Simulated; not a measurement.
Worked example: dielectric-response calculation of MgO2H2 (P-3m1, 5 atoms in the cell).

Method of the run: PBEsol, default PAW files made with PBE (plane waves).

```xyz
5
Lattice="3.1420 0.0000 0.0000 -1.5710 2.7211 0.0000 0.0000 0.0000 4.7660" Properties=species:S:1:pos:R:3 pbc="T T T"
Mg     0.0000     0.0000     0.0000
O      0.0000     1.8140     1.0561
O      1.5710     0.9070     3.7099
H      0.0000     1.8140     2.0508
H      1.5710     0.9070     2.7152
```

Reference input (self-consistent single point, DFT, PBEsol, plane waves, default PAW files made with PBE): basis.ecutwfc = 420 eV; kpoints.mp_grid.grid = 10 10 6; hamiltonian.xc = pbesol; hamiltonian.pseudopotentials = {kind: paw} (the program's default PAW files); scf.occupations.method = cold; scf.occupations.width = 0.1 eV. This run's input differs from it in these lines:

Input:
```diff
@@ -20,7 +20,4 @@
 scf:
-  occupations: { method: cold, width: 0.1 eV }
-output:
-  forces: true
-  eigenvalues: true
-  stress: true
+  occupations: { method: fixed }
+dielectric: {}
```

Output (repeated stretches shortened):

```
SCF iter   1: F=—  HF=-3068.795435 eV  |F-HF|=—  |Δ(HF+E_count)|=         —  Δρ=1.22e-2  dr2=4.76e-2  ethr=1.77e-3  ⟨swp⟩=4.5  Hψ=13072  notcnv=0  defer=451
all-band conjugate gradients solve this SCF's bands
preconditioner: auto → none
SCF iter   2: F=—  HF=-3068.783965 eV  |F-HF|=—  |Δ(HF+E_count)|=   1.15e-2  Δρ=5.89e-3  dr2=8.55e-3  ethr=1.98e-4  ⟨swp⟩=2.0  Hψ=5623  notcnv=0  defer=516
SCF iter   3: F=—  HF=-3068.781443 eV  |F-HF|=—  |Δ(HF+E_count)|=   2.52e-3  Δρ=1.49e-3  dr2=4.82e-4  ethr=3.56e-5  ⟨swp⟩=2.0  Hψ=4212  notcnv=0  defer=516
   [... lines left out ...]
SCF iter   5: F=—  HF=-3068.781418 eV  |F-HF|=—  |Δ(HF+E_count)|=   1.11e-5  Δρ=6.32e-5  dr2=8.94e-7  ethr=1.32e-7  ⟨swp⟩=2.1  Hψ=3559  notcnv=0  defer=176
SCF iter   6: F=—  HF=-3068.781421 eV  |F-HF|=—  |Δ(HF+E_count)|=   2.79e-6  Δρ=9.14e-6  dr2=1.34e-8  ethr=3.73e-9  ⟨swp⟩=2.0  Hψ=4624  notcnv=0  defer=174
SCF iter   7: F=—  HF=-3068.781421 eV  |F-HF|=—  |Δ(HF+E_count)|=   2.07e-8  Δρ=1.58e-6  dr2=7.05e-10  ethr=5.58e-11  ⟨swp⟩=2.0  Hψ=4627  notcnv=0  defer=174
SCF iter   8: F=-3068.781421 eV  HF=-3068.781421 eV  |F-HF|=1.00e-11  |Δ(HF+E_count)|=  5.91e-12  Δρ=1.53e-7  dr2=6.47e-12  ethr=1.00e-12  ⟨swp⟩=8.2  Hψ=11337  notcnv=0
SCF 1 converged in 8 iterations: F = -3068.781421 eV  dr2 = 6.47e-12
DFPT response loops at Γ: preconditioner auto → none (the input reference at scf.mixing.eps_inf says where Resta's filter doesn't serve); β = 0.50 …
Free energy (F): -3068.781421 eV
Internal energy: -3068.781421 eV  (E = F + TS)
E sigma→0 (E₀):  -3068.781421 eV
Fermi energy:    3.195598 eV
--- Dielectric response (ions clamped): 2 representative field directions + reference, on 172 of 600 k-points (Σ response iterations 13) ---
  k mesh reduced under 2 symmetry operations, with k and −k counted as one. Each operation leaves every solved perturbation unchanged …
  ε∞ (high-frequency dielectric tensor):
        2.716219     0.000000     0.000000
   [... lines left out ...]
        -0.00000    0.43413    0.00000
         0.00000    0.00000    0.36791
    site 4:
         0.43413   -0.00000    0.00000
        -0.00000    0.43413    0.00000
         0.00000    0.00000    0.36791
  Z* charge neutrality: 1.949e-5 e pre-enforcement
  k-mesh period / interband length: 31.4 Å / 1.39 Å = 22.55 at k = (0.0000, 0.0000, 0.0000), direct gap 4.067 eV — 14 or more, which is no proof of convergence
```

The run converged in 8 iterations. 

Summary of the result:
- Free energy E − TS (on the zero of these files) = -3068.7814 eV
- Top of the valence band (on the code's own zero) = 3.20 eV
- Gap on the k-point mesh = 4.07 eV
- ε∞ at this k-point mesh, which may be far from converged in small-gap cells (xx, yy, zz) = 2.72, 2.72, 2.75
- Born charges at this mesh (mean of the diagonal, e) = Mg 2.04, O -1.43, O -1.43, H 0.41, H 0.41

The starting cell comes from a database of published, mostly measured structures (it also holds non-ambient and calculated ones), without a prior relaxation at this level.
